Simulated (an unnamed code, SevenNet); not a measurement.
# GePd2 (P-62m, No. 189; structure not from a measured cell): properties by level of theory

```json
[
 {"level (code)": "SevenNet-0 (SevenNet)", "lattice parameter a (Å)": "6.681", "c axis length (Å)": "?"},
 {"level (code)": "LDA (unnamed code)", "lattice parameter a (Å)": "?", "c axis length (Å)": "?"},
 {"level (code)": "PBE (unnamed code)", "lattice parameter a (Å)": "6.780", "c axis length (Å)": "3.485"},
 {"level (code)": "PBEsol (unnamed code)", "lattice parameter a (Å)": "?", "c axis length (Å)": "3.403"},
 {"level (code)": "r²SCAN (unnamed code)", "lattice parameter a (Å)": "?", "c axis length (Å)": "3.494"},
 {"level (code)": "r²SCAN-D4 (unnamed code)", "lattice parameter a (Å)": "6.681", "c axis length (Å)": "3.469"}
]
```

### Question
Complete the blanks.

### Answer

- SevenNet-0 (SevenNet), c axis length (Å): 3.623
- LDA (unnamed code), lattice parameter a (Å): 6.638
- LDA (unnamed code), c axis length (Å): 3.381
- PBEsol (unnamed code), lattice parameter a (Å): 6.702
- r²SCAN (unnamed code), lattice parameter a (Å): 6.687

Caveats: the relaxation could not lower the start's symmetry, so the cell can be a saddle point above a distorted one (SevenNet-0, LDA, PBE, PBEsol, r²SCAN, r²SCAN-D4). The unnamed code's density-functional and Hartree–Fock values are scalar-relativistic unless marked +SOC, with PAW data made under PBE.

Computed values are for the static lattice.
